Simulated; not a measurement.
Pressure series in Be2C

The reference is Be2C (space group Fm-3m, No. 225; a = 4.328 Å).

Cell and atoms are relaxed at each pressure.

Level of theory: plane-wave PAW DFT at the PBE level (unnamed code 420 eV), no SOC.

```json
[
 {"variant": "base", "band gap": "1.17 eV", "smallest direct gap": "4.14 eV", "volume per atom": "6.76 Å³", "width of the top valence band": "5.90 eV"},
 {"variant": "pressure −2 GPa", "band gap": "1.17 eV", "smallest direct gap": "4.12 eV", "volume per atom": "6.83 Å³", "width of the top valence band": "5.87 eV"},
 {"variant": "pressure −1 GPa", "band gap": "1.17 eV", "smallest direct gap": "4.13 eV", "volume per atom": "6.79 Å³", "width of the top valence band": "5.88 eV"},
 {"variant": "pressure 0.9 GPa", "band gap": "1.17 eV", "smallest direct gap": "4.15 eV", "volume per atom": "6.73 Å³", "width of the top valence band": "5.92 eV"},
 {"variant": "pressure 2.1 GPa", "band gap": "1.17 eV", "smallest direct gap": "4.16 eV", "volume per atom": "6.69 Å³", "width of the top valence band": "5.94 eV"},
 {"variant": "pressure 4.5 GPa", "band gap": "1.18 eV", "smallest direct gap": "4.18 eV", "volume per atom": "6.61 Å³", "width of the top valence band": "5.98 eV"},
 {"variant": "pressure 9 GPa", "band gap": "1.19 eV", "smallest direct gap": "4.21 eV", "volume per atom": "6.48 Å³", "width of the top valence band": "6.06 eV"},
 {"variant": "pressure 15 GPa", "band gap": "1.20 eV", "smallest direct gap": "4.26 eV", "volume per atom": "6.32 Å³", "width of the top valence band": "6.15 eV"},
 {"variant": "pressure 22.5 GPa", "band gap": "1.21 eV", "smallest direct gap": "4.31 eV", "volume per atom": "6.15 Å³", "width of the top valence band": "6.26 eV"},
 {"variant": "pressure 30 GPa", "band gap": "[?]", "smallest direct gap": "[?]", "volume per atom": "[?]", "width of the top valence band": "[?]"}
]
```

Problem. What belongs in the blanks?

Solution. 
- pressure 30 GPa, band gap: 1.22 eV
- pressure 30 GPa, smallest direct gap: 4.36 eV
- pressure 30 GPa, volume per atom: 5.99 Å³
- pressure 30 GPa, width of the top valence band: 6.37 eV

Load acts through the strain it causes; cell and atoms are relaxed under it. Whether these cells are dynamically stable was not tested. No other phases were tried under pressure.
